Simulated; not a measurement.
Starting structure for the (110) surface of NbP in its 1x1 cell (cut with top plane Nb + P, bottom plane Nb + P), outermost plane spacing 1.18 Å in the ideal cut.

```
CELL_PARAMETERS angstrom
      4.73329     0.00000     0.00000
      2.36664     5.71455     0.00000
      0.00000     0.00000    27.00000
ATOMIC_POSITIONS crystal
  Nb 0.49997 0.50006 0.30278
  P  0.91740 0.66520 0.30278
  Nb 0.99997 0.00006 0.34661
  P  0.41740 0.16520 0.34661
  Nb 0.99997 0.50006 0.39043
  P  0.41740 0.66520 0.39043
  Nb 0.49997 0.00006 0.43426
  P  0.91740 0.16520 0.43426
  Nb 0.49997 0.50006 0.47809
  P  0.91740 0.66520 0.47809
  Nb 0.99997 0.00006 0.52191
  P  0.41740 0.16520 0.52191
  Nb 0.99997 0.50006 0.56574
  P  0.41740 0.66520 0.56574
  Nb 0.49997 0.00006 0.60957
  P  0.91740 0.16520 0.60957
  Nb 0.49997 0.50006 0.65339
  P  0.91740 0.66520 0.65339
  Nb 0.99997 0.00006 0.69722
  P  0.41740 0.16520 0.69722
```

The numbers are results of PBE (plane waves to 420 eV, PAW), not measurements.

Slab: 20 atoms, Nb10P10, 10.6 Å thick at the start; k 9x7x1, smearing 0.1 eV, dipole-corrected; all atoms relaxed; symmetry of the start imposed; no spin, no spin-orbit, no U.

Question: Which atoms move most when this structure relaxes, how far, and what energy is gained?

Answer: the energy falls by 0.60 eV. Moves over a fifth of the largest (Å, atoms counted from 1):

```
atom     Δx     Δy     Δz
----  -----  -----  -----
Nb1    0.00   0.05   0.19
Nb19   0.00   0.05  -0.19
P4     0.00  -0.06  -0.13
P18    0.00  -0.06   0.13
Nb3    0.00  -0.03   0.08
Nb17   0.00  -0.03  -0.08
P2     0.02   0.05  -0.05
P20    0.02   0.05   0.05
P6    -0.03   0.00   0.05
P16   -0.03   0.00  -0.05
```

Path of the relaxation:

| step | E − E_final (eV) | largest force component (eV/Å) |
|---|---|---|
| 1 | 0.599 | 2.016 |
| 2 | 0.064 | 0.322 |
| 3 | 0.012 | 0.190 |
| 4 | 0.001 | 0.040 |
| 5 | 0.001 | 0.038 |
| 6 | 0.000 | 0.009 |
